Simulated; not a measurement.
Hypothetical P4_2/nmc SnO2: pressure series

The parent structure is SnO2 (space group P4_2/nmc, No. 137; a = 3.593 Å, c = 5.532 Å; a hypothetical phase, not in the database extracts checked; tetragonal-zirconia type, a three-dimensional network).

Cell and atoms are relaxed at each pressure.

Computed with PBE (PAW; 420 eV plane waves; no SOC).

```csv
pressure (GPa),volume per atom (Å³/atom)
-2,12.101
-1,11.998
0,11.901
0.3,?
0.7,11.837
1.5,11.767
3,11.643
5,11.490
10,11.158
```

Question: Fit the third-order Birch–Murnaghan form P(V) = (3B₀/2)[(V₀/V)^(7/3) − (V₀/V)^(5/3)]·[1 + (3/4)(B₀′ − 4)((V₀/V)^(2/3) − 1)] (squares taken in P) to the rows shown and predict the withheld row.

Answer: Least squares on the printed values gives V₀ = 11.902 Å³/atom, B₀ = 127 GPa, B₀′ = 6.1; this predicts 11.874 Å³/atom, and the run gives 11.876 Å³/atom, 0.002 higher.

Load acts through the strain it causes; cell and atoms are relaxed under it. No phonon test of stability was made. Competing high-pressure phases were not computed. No dispersion term is included.
